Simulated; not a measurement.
**N on the 1x1 (110) surface of zinc-blende GaAs (cut with top plane As + Ga), one in a 1x1 cell, started at the site 'top Ga'**

Host crystal: zinc-blende GaAs, with a band gap (PBE, scalar-relativistic without spin-orbit coupling).

These are PBE (plane waves to 420 eV, PAW) values and carry that method's errors.

Slab: 11 atoms, 8.6 Å thick at the start under the adsorbate (thin: gaps and levels are the slab's own); k 6x4x1, smearing 0.01 eV, dipole-corrected; 4 atoms held, the rest relaxed; held to the start's symmetry, so lower structures may exist; spin-polarised, no spin-orbit, no U, no dispersion correction. The starting moment vanished. With an odd number of electrons and no moment, the slab is a metal in this state: a band crosses the Fermi level between the k-points, so the spacing of levels below is an artefact of the coarse mesh and no band gap. At the end it is bonded to 2 As + Ga. In PBE this state lies 0.37 eV over the lowest of the starts that converged ('hollow As', where the adsorbate broke or entered a bond of the host).

```
Item                                                                                                                                                           Result
----------------------------------------------------------------------------------------------------  ---------------------------------------------------------------
energy of the end state, in which the adsorbate broke or entered a bond of the host, against ½ N2(g)                                                          2.87 eV
spacing of filled and empty levels on the k-mesh (no true gap)                                                                                                                                 0.45 eV
highest filled level on the k-mesh, below the top vacuum level (not the work function)                                                                                                               5.42 eV
change of the step from the bottom to the top vacuum level, against the clean slab                                                                            0.93 eV
energy released by relaxation                                                                                                                                 1.88 eV
height of the binding atom over the mean of the host atoms within 0.3 Å of the top one                                                                        0.280 Å
magnetic moment of the cell                                                                                                                                   0.00 μB
largest move of a host atom                                                                                                                                    0.55 Å
note                                                                                                  in the relaxation the adsorbate left its starting site by 0.9 Å
cost                                                                                                                                     very roughly 15 core-minutes
```

A negative adsorption energy means that the adsorbate is more stable on the surface than in its reference.
